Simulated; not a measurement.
We look at the energy of one form of MoS2 over another. The value is E(A) − E(B), in meV per atom.

A: MoS2 (P6₃/mmc), 6 atoms in the cell; this is a structure built by hand that this text hasn't matched to a measured one; spin state with PBE: run without spin, k-point mesh 12×12×4 on the run's own vectors.
```xyz
6
Lattice="3.1558 0.0000 0.0000 -1.5779 2.7330 0.0000 0.0000 0.0000 12.1191" Properties=species:S:1:pos:R:3 pbc="T T T"
Mo     0.0000     0.0000     3.0298
S      0.0000     1.8220     4.5921
S      0.0000     1.8220     1.4674
Mo     0.0000     0.0000     9.0894
S      1.5779     0.9110    10.6517
S      1.5779     0.9110     7.5270
```

B: MoS2 (P6₃/mmc), 6 atoms in the cell; spin state with PBE: run without spin, k-point mesh 12×12×4 on the run's own vectors.
```yaml
crystal:
  lattice:
    - [3.14918, 0.00000, 0.00000]
    - [-1.57459, 2.72727, 0.00000]
    - [0.00000, 0.00000, 12.08925]
  atoms:
    - { symbol: Mo, position: [0.33333, 0.66667, 0.25000] }
    - { symbol: S, position: [0.66667, 0.33333, 0.37953] }
    - { symbol: S, position: [0.66667, 0.33333, 0.12047] }
    - { symbol: Mo, position: [0.66667, 0.33333, 0.75000] }
    - { symbol: S, position: [0.33333, 0.66667, 0.87953] }
    - { symbol: S, position: [0.33333, 0.66667, 0.62047] }
```

All numbers come from an electronic-structure code, plane waves with PAW, the program's default PAW set, cutoff 420 eV, 500 eV for r2SCAN. The structures are at rest with PBE+D3(BJ); other levels are single points on them. HSE06 runs on coarser k-point meshes, mended by the PBE difference between the two meshes. Neutral cells; Fermi-Dirac smearing of at most 0.05 eV in the solids, energies taken to zero width. The lattices are those relaxed with PBE+D3(BJ), so at other levels the solids can be strained, which adds to the spread. A dispersion term (D3(BJ), or D4 for r2SCAN) was computed beside these levels and is taken off wherever the name lacks it. No zero-point or thermal terms. The structures are the rest points that the relaxations reached, not proven lowest. No Hubbard U is applied.

**Question.** What value does HSE06 give?

**Answer.** 4 meV/atom for A less B, so MoS2 (P6₃/mmc) (B) lies lower.

**Question.** What do the other levels give, and how wide is the spread?

**Answer.** 
```
Level       value (meV/atom)  less HSE06
----------  ----------------  ----------
PBE                        3          -1
PBE+D3(BJ)                 6           2
r2SCAN                     3          -1
r2SCAN+D4                  4           0
```

The levels span 3 meV/atom, from PBE (3) to PBE+D3(BJ) (6).
